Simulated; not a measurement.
The starting structures come from a database of crystals and need not be the phases stable at ambient conditions.

 Where the default PAW files enter, the runs use the earlier of the program's two default sets.

**Evanescent states of Mg₃Sb₂ (P-3m1, not sure to be the ambient phase, 5 atoms a cell, 26.2 Å³ an atom) along the normal of (110)**

These are r2SCAN (plane waves, PAW) values and carry that method's errors.

No gap correction and no spin-orbit coupling.

Energies count from the valence-band top; κ is the least over a 4×4 mesh across the current.

```csv
E (eV),κ (1/Å),where
0.03,0.085,Γ
0.07,0.109,Γ
0.12,0.112,Γ
0.17,0.115,Γ
0.23,0.115,off Γ
0.28,0.111,off Γ
0.33,0.106,off Γ
0.38,0.101,off Γ
0.42,0.094,off Γ
0.47,0.087,off Γ
0.53,0.079,off Γ
0.57,0.051,Γ
```

Problem. How thick must the barrier be to attenuate the transmission by 10^8 when the electrodes' Fermi level lies at 0.42 eV, and what attenuation does that film give at 0.03 eV?

Solution. d = 8 ln 10 / (2 × 0.094) = 98.0 Å. At 0.03 eV it gives 8 × 0.085/0.094 = 7.2 decades.
